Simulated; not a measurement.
Take BAs in the zinc blende structure (space group F-43m, No. 216; a = 4.809 Å) as the base. Axes: x, y, z lie along the cube axes.

Computed with DFT with PBE, PAW potentials and a 420 eV plane-wave cutoff, without spin-orbit coupling.

Before the change:

The smallest direct gap comes out as 3.26 eV and the valence-band top at Γ is 0.00, 0.00, 0.00 eV. The shortest interatomic distance is 2.082 Å.

Perturbation: tensor shear ε_xy = +0.86 % (engineering shear γ = 0.0172), atoms relaxed at fixed cell.

**Question.** How does this affect the smallest direct gap?

**Answer.** The smallest direct gap falls by 0.194 eV, from 3.26 eV to 3.06 eV.

**Question.** Predict the new stress.

**Answer.** The stress (xx, yy, zz, yz, xz, xy; compression positive) comes out as (0.05, 0.05, 0.00, 0.00, 0.00, -2.50) GPa.

**Question.** What happens to the valence-band top at Γ?

**Answer.** The valence-band top at Γ (three highest levels, from the VBM) goes from 0.00, 0.00, 0.00 eV to 0.00, -0.07, -0.13 eV.

**Question.** Estimate the effect on the shortest interatomic distance.

**Answer.** The shortest interatomic distance decreases by 0.0078 Å (2.082 Å → 2.075 Å).

The cells carry an imposed strain or load. Stability against distortions was not tested.
